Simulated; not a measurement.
Symmetric slabs, relaxed from ideal cuts in 1x1 cells, of II-VI compounds: surface energy (J/m²) by functional, in the program (plane waves, PAW). All structures are PBE's; the other columns are single points with references at the same level. No spin-orbit coupling, Hubbard U or dispersion. HSE06 ran on coarser k-meshes, so part of its shift is the mesh's. A star marks a polymorph or high-symmetry phase that is not the 0 K ground state. The rows are a random draw from the class, without slabs that broke up, higher cuts of a face and adsorbates that left their site.

```tsv
system	PBE (J/m²)	HSE06 (J/m²)
wurtzite ZnO (11-20) (cut with 2 O + 2 Zn on top), ideal cut with outer spacing 1.64 Å	0.88	0.99
wurtzite CdS (10-10) (cut with Cd + S on top), ideal cut with outer spacing 1.21 Å	0.32	0.35
zinc-blende ZnSe (110) (cut with Se + Zn on top), ideal cut with outer spacing 2.03 Å	0.31	0.36
zinc-blende CdSe (110) (cut with Cd + Se on top), ideal cut with outer spacing 2.19 Å	0.27	?
zinc-blende CdTe (110) (cut with Cd + Te on top), ideal cut with outer spacing 2.34 Å	0.20	0.18
wurtzite ZnO (10-10) (cut with O + Zn on top), ideal cut with outer spacing 0.95 Å	0.84	0.94
zinc-blende MgTe* (110) (cut with Mg + Te on top), ideal cut with outer spacing 2.30 Å	0.31	0.34
wurtzite CdSe (10-10) (cut with Cd + Se on top), ideal cut with outer spacing 1.27 Å	0.24	0.26
```

Problem. Fit a straight line y = a·x + b by least squares to the 7 complete rows (x: PBE (J/m²); y: HSE06 (J/m²)).

Solution. the means are x̄ = 0.4429 and ȳ = 0.4886; Σ(x − x̄)² = 0.49934 and Σ(x − x̄)(y − ȳ) = 0.57363, so a = 1.149 and b = ȳ − a·x̄ = -0.020. The largest residual is 0.030.

Problem. What does the line predict for the withheld row, zinc-blende CdSe (110) (cut with Cd + Se on top), ideal cut with outer spacing 2.19 Å, and what did the calculation give?

Solution. the line gives 0.29; the calculation gave 0.30, a miss of 0.01, of the size of the fitted rows' scatter and rounding.

The program is an electronic-structure code.
